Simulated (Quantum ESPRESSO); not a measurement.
# A self-consistent single point of Li₃N (P6/mmm, 4 atoms in the cell) with Quantum ESPRESSO

Level of theory: PBE, SSSP 1.1.2 efficiency (PBE) pseudopotentials (plane waves; Quantum ESPRESSO 7.5).

Input as run:

```fortran
&control
    calculation = 'scf'
    prefix = 'Li3N'
    outdir = './tmp/'
    pseudo_dir = './'
    tprnfor = .true.
    tstress = .true.
/
&system
    ibrav = 0
    nat = 4
    ntyp = 2
    ecutwfc = 45
    ecutrho = 360
    occupations = 'fixed'
    nbnd = 9
/
&electrons
    conv_thr = 1e-8
/
ATOMIC_SPECIES
Li     6.9400  li_pbe_v1.4.uspp.F.UPF
N     14.0070  N.pbe-n-radius_5.UPF
ATOMIC_POSITIONS crystal
Li    0.000000000    0.000000000    0.500000000
Li    0.333333333    0.666666667    0.000000000
Li    0.666666667    0.333333333    0.000000000
N     0.000000000    0.000000000    0.000000000
K_POINTS automatic
6 6 5  0 0 0
CELL_PARAMETERS angstrom
   3.572549968     0.000000000     0.000000000
  -1.786274984     3.093919028     0.000000000
   0.000000000     0.000000000     3.814937000
```

The program printed (abridged):

```
     Message from routine setup:
     using ibrav=0 with symmetry is DISCOURAGED, use correct ibrav instead
     G-vector sticks info
     --------------------
     sticks:   dense  smooth     PW     G-vecs:    dense   smooth      PW
     Sum        1135     559    163                32857    11557    1955

     bravais-lattice index     =            0
     lattice parameter (alat)  =       6.7511  a.u.
     unit-cell volume          =     284.5583 (a.u.)^3
     number of atoms/cell      =            4
     number of atomic types    =            2
     number of electrons       =        14.00
     number of Kohn-Sham states=            9
     kinetic-energy cutoff     =      45.0000  Ry
     charge density cutoff     =     360.0000  Ry
     scf convergence threshold =      1.0E-08
     mixing beta               =       0.7000
     number of iterations used =            8  plain     mixing
     Exchange-correlation= PBE
                           (   1   4   3   4   0   0   0)

     crystal axes: (cart. coord. in units of alat)
               a(1) = (   1.000000   0.000000   0.000000 )
               a(2) = (  -0.500000   0.866025   0.000000 )
               a(3) = (   0.000000   0.000000   1.067847 )

     reciprocal axes: (cart. coord. in units 2 pi/alat)
               b(1) = (  1.000000  0.577350 -0.000000 )
               b(2) = (  0.000000  1.154701  0.000000 )
               b(3) = (  0.000000 -0.000000  0.936464 )

     ./li_pbe_v1.4.uspp.F.UPF
     Pseudo is Ultrasoft, Zval =  3.0
     Using radial grid of  751 points,  5 beta functions with:
     Q(r) pseudized with 10 coefficients,  rinner =    1.150   1.150   1.150

     ./N.pbe-n-radius_5.UPF
     Pseudo is Ultrasoft + core correction, Zval =  5.0
     Using radial grid of 1085 points,  4 beta functions with:
     Q(r) pseudized with 0 coefficients

     atomic species   valence    mass     pseudopotential
     Li                3.00     6.94000     Li( 1.00)
     N                 5.00    14.00700     N ( 1.00)

     24 Sym. Ops., with inversion, found

   Cartesian axes

     site n.     atom                  positions (alat units)
         1        Li     tau(   1) = (   0.0000000   0.0000000   0.5339235  )
         2        Li     tau(   2) = (  -0.0000000   0.5773503   0.0000000  )
         3        Li     tau(   3) = (   0.5000000   0.2886751   0.0000000  )
         4        N      tau(   4) = (   0.0000000   0.0000000   0.0000000  )

     number of k points=    21
                       cart. coord. in units 2pi/alat
        k(    1) = (   0.0000000   0.0000000   0.0000000), wk =   0.0111111
        k(    2) = (   0.0000000   0.0000000   0.1872927), wk =   0.0222222
        k(    3) = (   0.0000000   0.0000000   0.3745855), wk =   0.0222222
   [... 18 lines left out ...]

     Dense  grid:    32857 G-vectors     FFT dimensions: (  45,  45,  45)

     Smooth grid:    11557 G-vectors     FFT dimensions: (  30,  30,  32)

     Initial potential from superposition of free atoms

     starting charge      12.6478, renormalised to      14.0000

     Self-consistent Calculation

     iteration #  1     ecut=    45.00 Ry     beta= 0.70
     Davidson diagonalization with overlap
     ethr =  1.00E-02,  avg # of iterations =  2.0

     total energy              =     -63.61640955 Ry
     estimated scf accuracy    <       0.32539288 Ry

     iteration #  2     ecut=    45.00 Ry     beta= 0.70
     Davidson diagonalization with overlap
     ethr =  2.32E-03,  avg # of iterations =  3.0

     total energy              =     -63.63401300 Ry
     estimated scf accuracy    <       0.42071480 Ry

     iteration #  3     ecut=    45.00 Ry     beta= 0.70
     Davidson diagonalization with overlap
     ethr =  2.32E-03,  avg # of iterations =  2.0

     total energy              =     -63.71598655 Ry
     estimated scf accuracy    <       0.00939853 Ry

   [... 8 blocks of this kind left out ...]

     iteration # 12     ecut=    45.00 Ry     beta= 0.70
     Davidson diagonalization with overlap
     ethr =  2.97E-10,  avg # of iterations =  3.6

     total energy              =     -63.71891805 Ry
     estimated scf accuracy    <       0.00000002 Ry

     iteration # 13     ecut=    45.00 Ry     beta= 0.70
     Davidson diagonalization with overlap
     ethr =  1.24E-10,  avg # of iterations =  2.0

     End of self-consistent calculation

          k = 0.0000 0.0000 0.0000 (  1449 PWs)   bands (ev):

   -41.8844 -41.4855 -41.4063  -8.9811   0.8956   2.3254   2.3254   3.7152
    10.0691

          k = 0.0000 0.0000 0.1873 (  1449 PWs)   bands (ev):

   -41.8831 -41.4854 -41.4072  -9.0044   0.3628   2.3962   2.3962   4.7284
    10.3095

   [... 19 blocks of this kind left out ...]

     highest occupied, lowest unoccupied level (ev):     2.5163    3.7152

!    total energy              =     -63.71891804 Ry
     estimated scf accuracy    <          7.5E-09 Ry

     The total energy is the sum of the following terms:
     one-electron contribution =     -34.36680708 Ry
     hartree contribution      =      17.69839761 Ry
     xc contribution           =     -15.87310600 Ry
     ewald contribution        =     -31.17740257 Ry

     convergence has been achieved in  13 iterations

     Forces acting on atoms (cartesian axes, Ry/au):

     atom    1 type  1   force =     0.00000000    0.00000000   -0.00000000
   [... zero for the other atoms too ...]

     Total force =     0.000000     Total SCF correction =     0.000000

          total   stress  (Ry/bohr**3)                   (kbar)     P=       27.27
   0.00020083  -0.00000000   0.00000000           29.54       -0.00        0.00
  -0.00000000   0.00020083   0.00000000           -0.00       29.54        0.00
   0.00000000   0.00000000   0.00015438            0.00        0.00       22.71

   JOB DONE.
```

The run converged in 13 iterations.

The starting cell comes from a database of computed structures (which also holds hypothetical and non-ambient phases and stackings), without a prior relaxation at this level. Its lattice was rescaled by a random factor within 2.5 % of one.
